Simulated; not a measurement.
A 49-atom cell of B interstitial in hcp Ru, charge 0, off equilibrium (a step of a relaxation). All values below come from PBE, PAW (plane waves to 420 eV). 4×4×4 shifted k-points, no spin polarisation. The relaxation began from host sites. No random moves were made, so the site's symmetry is held. Other starts of this defect can end lower.

```
49
Lattice="8.164 0.000 0.000 0.000 9.427 0.000 0.000 0.000 8.586" Properties=species:S:1:pos:R:3 pbc="T T T"
Ru     0.000     1.574     1.021
Ru     0.000     3.273     3.163
Ru     1.472     0.721     3.163
Ru     1.381     3.946     1.056
Ru     0.000     1.571     5.493
Ru     0.000     3.169     7.536
Ru     1.383     0.769     7.535
Ru     1.383     3.964     5.388
Ru     0.000     6.277     1.069
Ru     0.000     7.807     3.215
Ru     1.385     5.533     3.223
Ru     1.366     8.612     1.056
Ru     0.000     6.276     5.369
Ru     0.000     7.847     7.507
Ru     1.366     5.507     7.516
Ru     1.382     8.601     5.388
Ru     2.742     1.581     1.054
Ru     2.766     3.172     3.214
Ru     4.082     0.782     3.226
Ru     4.082     3.939     1.061
Ru     2.761     1.579     5.391
Ru     2.731     3.148     7.508
Ru     4.082     0.781     7.518
Ru     4.082     3.944     5.371
Ru     2.729     6.285     1.068
Ru     2.739     7.812     3.223
Ru     4.082     5.501     3.218
Ru     4.082     8.638     1.076
Ru     2.727     6.284     5.375
Ru     2.725     7.847     7.517
Ru     4.082     5.503     7.514
Ru     4.082     8.633     5.371
Ru     5.422     1.581     1.054
Ru     5.398     3.172     3.214
Ru     6.692     0.721     3.163
Ru     6.782     3.946     1.056
Ru     5.403     1.579     5.391
Ru     5.433     3.148     7.508
Ru     6.781     0.769     7.535
Ru     6.780     3.964     5.388
Ru     5.435     6.285     1.068
Ru     5.425     7.812     3.223
Ru     6.779     5.533     3.223
Ru     6.798     8.612     1.056
Ru     5.437     6.284     5.375
Ru     5.439     7.847     7.517
Ru     6.798     5.507     7.516
Ru     6.782     8.601     5.388
B      0.000     1.572     3.706
```

Task: Which atoms (counted from 1) feel the largest forces, and how much energy is released by the end of this relaxation?

Result: 
```
atom     Fx     Fy     Fz  size (eV/Å)
----  -----  -----  -----  -----------
Ru5    0.00  -0.03   4.43         4.43
Ru3    3.33  -2.02  -1.37         4.12
Ru35  -3.33  -2.02  -1.37         4.12
Ru2    0.00   3.89  -1.36         4.12
Ru1    0.00  -0.01   0.64         0.64
```
Relaxation lowers the energy by 1.19 eV.
